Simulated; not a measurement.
**Pressure series in CsVN2**

Take CsVN2 (space group Fd-3m, No. 227; a cell from a computed database, its experimental status unchecked) as the base.

```
CELL_PARAMETERS angstrom
      0.00000     4.15850     4.15850
      4.15850     0.00000     4.15850
      4.15850     4.15850     0.00000
ATOMIC_POSITIONS crystal
  Cs 0.75000 0.75000 0.75000
  Cs 0.50000 0.50000 0.50000
  V  0.25000 0.25000 0.25000
  V  0.00000 0.00000 0.00000
  N  0.12500 0.12500 0.12500
  N  0.62500 0.12500 0.12500
  N  0.12500 0.12500 0.62500
  N  0.12500 0.62500 0.12500
```

Cell and atoms are relaxed at each pressure.

Computed with r2SCAN, PAW, 500 eV (without spin-orbit coupling).

Candidates:
(a) pressure 9 GPa
(b) pressure 18 GPa
(c) pressure 60 GPa
(d) pressure 1.8 GPa

For the base:

| Item | Result |
|---|---|
| Band gap | 0.77 eV |

Q: Order them by band gap, highest first.

A: (c) pressure 60 GPa (1.33 eV), (b) pressure 18 GPa (0.99 eV), (a) pressure 9 GPa (0.89 eV), (d) pressure 1.8 GPa (0.79 eV)

Load acts through the strain it causes; cell and atoms are relaxed under it. No phonon test of stability was made. No other phases were tried under pressure. Starting moments died away, wholly or in part, for the base; another magnetic solution may exist. All final runs are without spin polarisation.
